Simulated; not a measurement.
# MoS2 (R3m, No. 160; start mp-1434; the layered 3R polytype, a known phase beside the commoner 2H): band gap by level of theory

No measured value is used here.

```
level (code)         value (eV)  cell (Å³/atom)
-------------------  ----------  --------------
LDA               0.75           16.91
PBE               1.51           21.63
PBEsol            1.03           17.92
PBE-D3(BJ)        0.80           17.21
PBE-D4            0.84           17.37
```

Computed values are for a static lattice. Levels without +SOC have no spin–orbit coupling; where heavier elements are present it shifts gaps, mostly down, and can invert bands.  LDA, PBE, PBEsol, PBE-D3(BJ), PBE-D4: the gap is read on the k mesh or supercell of the run alone and can be too large. LDA, PBE, PBEsol, PBE-D3(BJ), PBE-D4: the relaxation could not lower the start's symmetry, so the cell can be a saddle point above a distorted one. Each level is taken at its own relaxed cell. PBE without dispersion leaves the layers too far apart, and its wider gap comes from that cell: D3(BJ) and D4 change the gap only through the structure. The program's density-functional and Hartree–Fock values are scalar-relativistic unless marked +SOC, with PAW data made under PBE.

A start named mp-… is a Materials Project structure.

The program is a quantum-chemistry and plane-wave code.
